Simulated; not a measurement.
**ZrS2, response to strain**

Start from ZrS2 in the CdI2 type structure (space group P-3m1, No. 164; a = 3.5781 Å, c = 5.5401 Å; layered, stacked along the Cartesian z axis). Axes: x lies along a and z along c of the hexagonal cell.

Strains are applied to the cell and any free atomic positions relax.

The values are results of plane-wave PAW DFT at the PBEsol-D3(BJ) level (unnamed code 420 eV), no spin-orbit coupling, not measurements.

Notes on the quantities. energy relative to the base: free energy F.

```json
[
 {"uniaxial strain ε_xx (%)": "-2.5", "energy relative to the base (meV/atom)": "6.1"},
 {"uniaxial strain ε_xx (%)": "-2", "energy relative to the base (meV/atom)": "3.8"},
 {"uniaxial strain ε_xx (%)": "-1.5", "energy relative to the base (meV/atom)": "2.1"},
 {"uniaxial strain ε_xx (%)": "-1", "energy relative to the base (meV/atom)": "?"},
 {"uniaxial strain ε_xx (%)": "-0.5", "energy relative to the base (meV/atom)": "0.2"},
 {"uniaxial strain ε_xx (%)": "0", "energy relative to the base (meV/atom)": "0.0"}
]
```

**Question.** Fit ΔE = Aε² + Bε³ (ε in %) to the rows shown and predict the withheld row.

**Answer.** Least squares on the printed values gives A = 0.857 and B = -0.048 meV/atom (largest residual 0.0 meV/atom); this predicts 0.9 meV/atom, and the run gives 0.9 meV/atom, in agreement.

No phonon test of stability was made.
